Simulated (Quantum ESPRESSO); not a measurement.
A self-consistent single point of Zn (P-3m1, 2 atoms in the cell) with Quantum ESPRESSO.

Level of theory: PBE, PSlibrary ultrasoft (PBE) pseudopotentials (plane waves; Quantum ESPRESSO).

The change in words: lattice scaled by 0.98; degauss: 0.0073499 Ry → 0.0036749 Ry; K_POINTS: automatic 10 10 5 0 0 0 → automatic 19 19 9 0 0 0. Reference geometry:
```
CELL_PARAMETERS angstrom
      1.33665    -2.31515     0.00000
      1.33665     2.31515     0.00000
      0.00000     0.00000     4.97475
ATOMIC_POSITIONS crystal
  Zn 0.33333 0.66667 0.26005
  Zn 0.66667 0.33333 0.75000
```

Reference input (self-consistent single point, DFT, PBE, plane waves, PSlibrary ultrasoft (PBE) pseudopotentials): ecutwfc = 50 Ry; ecutrho = 300 Ry; occupations = smearing; smearing = gaussian; degauss = 0.0073499 Ry; potentials = {Zn: Zn.pbe-dn-rrkjus_psl.1.0.0.UPF}; K_POINTS = automatic 10 10 5 0 0 0; conv_thr = 1e-09 Ry; mixing_beta = 0.3. This run's input differs from it in these lines:

```diff
@@ -17,3 +17,3 @@
   smearing = 'gaussian'
-  degauss = 0.0073499
+  degauss = 0.0036749
 /
@@ -26,10 +26,10 @@
 ATOMIC_POSITIONS {alat}
-Zn    0.500000000    0.288675135    0.483929462
-Zn    0.500000000   -0.288675135    1.395676605
+Zn    0.500000000    0.288675135    0.483929471
+Zn    0.500000000   -0.288675135    1.395676630
 K_POINTS {automatic}
-10 10 5  0 0 0
+19 19 9  0 0 0
 CELL_PARAMETERS {angstrom}
-   1.336650083    -2.315145856     0.000000000
-   1.336650083     2.315145856     0.000000000
-   0.000000000     0.000000000     4.974750000
+   1.309917058    -2.268842899     0.000000000
+   1.309917058     2.268842899     0.000000000
+   0.000000000     0.000000000     4.875255000
```

Output, abridged:

```
     Self-consistent Calculation

     iteration #  1     ecut=    50.00 Ry     beta= 0.30

---- Real-time Memory Report at c_bands before calling an iterative solver
           145 MiB given to the printing process from OS
           110 MiB allocation reported by mallinfo(arena+hblkhd)
------------------

     Threshold (ethr) on eigenvalues was too large:
     Diagonalizing with lowered threshold

---- Real-time Memory Report at c_bands before calling an iterative solver
           193 MiB given to the printing process from OS
           114 MiB allocation reported by mallinfo(arena+hblkhd)
------------------

   [... lines left out ...]

---- Real-time Memory Report at c_bands before calling an iterative solver
           198 MiB given to the printing process from OS
           118 MiB allocation reported by mallinfo(arena+hblkhd)
------------------

     total energy              =    -296.68553059 Ry
     estimated scf accuracy    <       0.00000001 Ry

     iteration # 10     ecut=    50.00 Ry     beta= 0.30

---- Real-time Memory Report at c_bands before calling an iterative solver
           198 MiB given to the printing process from OS
           118 MiB allocation reported by mallinfo(arena+hblkhd)
------------------
     End of self-consistent calculation

     the Fermi energy is    11.8490 ev

!    total energy              =    -296.68553059 Ry
     estimated scf accuracy    <          1.6E-10 Ry
     smearing contrib. (-TS)   =      -0.00006692 Ry
     internal energy E=F+TS    =    -296.68546368 Ry

     convergence has been achieved in  10 iterations

     Forces acting on atoms (cartesian axes, Ry/au):

     atom    1 type  1   force =     0.00000000    0.00000000   -0.00552242
     atom    2 type  1   force =     0.00000000    0.00000000    0.00552242

     Total force =     0.007810     Total SCF correction =     0.000118

          total   stress  (Ry/bohr**3)                   (kbar)     P=       15.94
   0.00013764   0.00000000   0.00000000           20.25        0.00        0.00
   0.00000000   0.00013764   0.00000000            0.00       20.25        0.00
   0.00000000   0.00000000   0.00004981            0.00        0.00        7.33

   JOB DONE.
```

The run converged in 10 iterations. Against the reference run the free energy goes up by 14.8 meV/atom, the pressure goes from -3.18 to 1.59 GPa and the largest force goes from 0.091 to 0.142 eV/Å. The compression, the narrower smearing and the denser mesh act together here, so none of these shifts belongs to one of them alone. The pressures aren't converged values either: their mean is negative, which would make the energy fall on compression, yet it rises. A finite plane-wave cutoff (Pulay stress) and the coarse reference mesh can both cause such a mismatch.

The starting cell has typed, rounded lattice constants, without a prior relaxation at this level. Its lattice was rescaled by up to half a per cent. One atom was moved a little off its site on purpose. For this run, on top of that: lattice scaled by 0.98.

Cost on one core of a shared machine: roughly 2 min.
